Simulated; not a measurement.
# Response to strain in KMgF3

The parent structure is KMgF3 in the cubic perovskite structure (space group Pm-3m, No. 221; a = 4.0541 Å). Axes: x, y, z lie along the cube axes.

Strains are applied to the cell and any free atomic positions relax; under biaxial strain the out-of-plane vector relaxes too.

Calculations: PBE, no spin-orbit coupling.

```json
[
 {"biaxial strain, plane normal [111], relaxed out of plane (%)": "-2.5", "band gap (eV)": "7.19"},
 {"biaxial strain, plane normal [111], relaxed out of plane (%)": "-2", "band gap (eV)": "7.14"},
 {"biaxial strain, plane normal [111], relaxed out of plane (%)": "-1.5", "band gap (eV)": "7.10"},
 {"biaxial strain, plane normal [111], relaxed out of plane (%)": "-1", "band gap (eV)": "?"},
 {"biaxial strain, plane normal [111], relaxed out of plane (%)": "-0.5", "band gap (eV)": "7.01"},
 {"biaxial strain, plane normal [111], relaxed out of plane (%)": "0", "band gap (eV)": "6.96"}
]
```

Q: Fit E_g = E₀ + Dε (ε in %) to the rows shown and predict the withheld row.

A: Least squares on the printed values gives E₀ = 6.96 eV, D = -90.7 meV per % of strain (largest residual 0.00 eV); this predicts 7.05 eV, and the run gives 7.05 eV, in agreement.

No phonon test of stability was made.
